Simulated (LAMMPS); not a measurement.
Size effects in liquid Ni (melted from an fcc crystal) at 1900 K and zero pressure.

Model: classical MD, pair style eam, the elements' _smf7.eam files (smf7), run in LAMMPS.

```tsv
atoms	volume	first peak of g(r)	D(Ni)	rough cost (core-seconds per simulated ps)
108	12.793 ± 0.006 Å³/atom	2.47 Å, height 2.9	(3.2 ± 0.3) × 10^-5 cm²/s	0.07
256	12.856 ± 0.005 Å³/atom	2.43 Å, height 2.8	(3.5 ± 0.2) × 10^-5 cm²/s	0.18
4000	12.863 ± 0.001 Å³/atom	2.45 Å, height 2.8	(4.23 ± 0.09) × 10^-5 cm²/s	5
16384	12.859 ± 0.001 Å³/atom	2.45 Å, height 2.8	(4.29 ± 0.05) × 10^-5 cm²/s	14
```

Periodic images slow diffusion in small cells, by a term that falls as 1/L. The peak positions differ by no more than the 0.04 Å bins of g(r), so they show no size effect. Costs are rough.

Errors of D are the spread over four groups of atoms in one short run; a floor of about 5 %, a picked value, is safer.

Errors shown are sampling errors alone.
